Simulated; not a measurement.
Take SnSe in the GeS type structure (space group Pnma, No. 62; a = 11.2301 Å, b = 4.1117 Å, c = 4.2372 Å) as the base.

Perturbation: full substitution Se → O, then cell and atoms are relaxed.

Levels (PAW): PBEsol-D3(BJ) (420 eV, no spin-orbit coupling); r2SCAN (500 eV, scalar-relativistic without spin-orbit coupling); HSE06 (420 eV, without spin-orbit coupling).

One geometry, relaxed with PBEsol-D3(BJ), under each level:

| level | band gap | lowest conduction level above the VBM at special points |
|---|---|---|
| PBEsol-D3(BJ) | 1.07 eV | Z 1.91 eV; T 1.98 eV; U 2.01 eV; Y 2.05 eV |
| r2SCAN | ___ | ___ |
| HSE06 | 1.81 eV | Z 2.63 eV; T 2.71 eV; U 2.74 eV; Γ 3.66 eV |

Q: Give the withheld r2SCAN results.

A: 
- r2SCAN, band gap: 1.46 eV
- r2SCAN, lowest conduction level above the VBM at special points: Z 2.22 eV; T 2.33 eV; U 2.31 eV; Y 2.42 eV

Single points use the geometry relaxed with PBEsol-D3(BJ). The hybrid gap comes from the SCF mesh plus the semilocal run's edge points and a few special points and is an upper bound. Whether these cells are dynamically stable was not tested. As relaxed here, SnO is a hypothetical phase, not in the database extracts checked. SnO changed shape or symmetry markedly on relaxing and may have left the parent's structure type. The program warned that a D3 coordination switch lies within reach, so dispersion energies are less smooth here.
